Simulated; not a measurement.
## KTaO3: energy against volume

KTaO3 (cubic perovskite, Pm-3m, 12.659 Å³/atom and stress up to 0.01 GPa in the relaxed cell, cube axes along x, y and z) under an equal strain ε along all three axes. PBEsol in a plane-wave DFT program (PAW, default set), 420 eV, 8×8×8 Γ-centred mesh, Fermi-Dirac smearing 0.05 eV; ions are relaxed, or left where forces stay under 0.02 eV/Å, within the symmetry of each cell.

Here V stands for volume and E for E less E0.

```csv
volume (Å³/atom),E less E0 (meV/atom),pressure (GPa)
11.554,?,?
11.988,24.94,12.48
12.209,10.87,7.96
12.433,2.69,3.81
12.659,0.00,0.00
12.889,2.58,-3.50
13.121,10.00,-6.70
13.355,22.00,-9.64
```

The 7 complete rows are fitted with the third-order Birch-Murnaghan form, a cubic in V^(-2/3), E against V. With u = V^(-2/3) - 0.184, the rows have u = 0.006913, 0.004602, 0.002330, 0.000106, -0.002091, -0.004242, -0.006348. Least squares gives E = 0.023 - 104.94·u + 532514·u² + 583558·u³. Residuals (row less fit): 0.001, -0.005, 0.013, -0.018, 0.015, -0.006, 0.001; standard error 0.016 (degrees of freedom: 3). Its minimum lies at u = 0.000099, so V0 = (0.184099)^(-3/2) = 12.66. There d²E/du² = 1065000 and d³E/du³ = 3501000, so B0 = (4/9) × 12.66^(-7/3) × 1065000 × 0.160218 = 203 GPa (the last factor turns the table's units into GPa).

### Question
Predict the withheld E at V = 11.554 from the fit, and compare with the calculation.

### Answer
u = 0.011664, so E = 0.023 - 104.94 × 0.011664 + 532514 × 0.011664² + 583558 × 0.011664³ = 72.173 meV/atom. The calculation gives 72.10 meV/atom, 0.073 meV/atom below the prediction (0.1 % of the calculated value). The row lies outside the fitted rows, so this is an extrapolation. From the scatter of the fitted rows alone, a prediction at this place has a standard error of 0.118 meV/atom, so the miss is 0.6 times that.

The primitive cell can neither tilt nor turn polar against its symmetry, as such crystals can under strain. Other structures, which can take over under pressure, weren't tried. The same form fitted to the pressure column gives B0' = 4.4. Rows are the converged runs of the series near zero and its far end; series whose fitted rows scatter by over a few per cent of the range, as at a crossing or softening among them, aren't shown in this form.
